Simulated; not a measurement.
The reference is ZnGeP2 in the chalcopyrite structure (space group I-42d, No. 122).

```xyz
8
Lattice="-2.7121 2.7121 5.3549 2.7121 -2.7121 5.3549 2.7121 2.7121 -5.3549" Properties=species:S:1:pos:R:3 pbc="T T T"
Zn     0.0000     0.0000     0.0000
Zn     0.0000     2.7121     2.6774
Ge     0.0000     0.0000     5.3549
Ge     2.7121     0.0000     2.6774
P      1.3471     1.3561     6.6936
P      1.3561    -1.3471     4.0161
P      1.3651     1.3561     1.3387
P      1.3561     4.0592    -1.3387
```

Cartesian axes are those of the cell as printed.

Method: PBEsol (PAW, no spin-orbit coupling).

One thing is altered: the cell is scaled by 1.0075 in all directions, atoms relaxed at fixed cell.

Task: Predict the stress tensor and what it implies for the stiffness.

Result: Stress of the strained cell less that of the base (GPa, compression positive):
```
  -1.77    0.00    0.00
   0.00   -1.77    0.00
   0.00    0.00   -1.78
```

Then B = −ΔP/(ΔV/V₀) with ΔV/V₀ = 0.0227 gives secant stiffness values (nonlinear terms included at this strain): B (at held cell shape, above the free-shape value) ≈ 78 GPa.

Whether these cells are dynamically stable was not tested.
